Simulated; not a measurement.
The parent structure is RbBr in the rock salt structure (space group Fm-3m, No. 225; a = 7.018 Å). Axes: x, y, z lie along the cube axes.

Modification: the cell is compressed by 1.00 % along z with no lateral relaxation; the atoms relax in the strained cell.

The values are results of PBE, no spin-orbit coupling, not measurements.

Task: Give the band edges at the high-symmetry points of the new zone, measured from its valence-band maximum.

Result: 
```json
[
 {"point": "Γ", "valence edge (eV)": "0.00", "conduction edge (eV)": "4.21"},
 {"point": "X", "valence edge (eV)": "-0.15", "conduction edge (eV)": "5.67"},
 {"point": "P", "valence edge (eV)": "-0.34", "conduction edge (eV)": "7.03"},
 {"point": "N", "valence edge (eV)": "-0.31", "conduction edge (eV)": "6.65"},
 {"point": "M", "valence edge (eV)": "-0.17", "conduction edge (eV)": "5.65"},
 {"point": "S", "valence edge (eV)": "-0.24", "conduction edge (eV)": "6.29"},
 {"point": "S₀", "valence edge (eV)": "-0.24", "conduction edge (eV)": "6.29"},
 {"point": "R", "valence edge (eV)": "-0.33", "conduction edge (eV)": "6.94"},
 {"point": "G", "valence edge (eV)": "-0.33", "conduction edge (eV)": "6.94"}
]
```

The gap is 4.21 eV, direct at Γ.

Whether these cells are dynamically stable was not tested. Labels are those of the standard path for the cell's own space group.
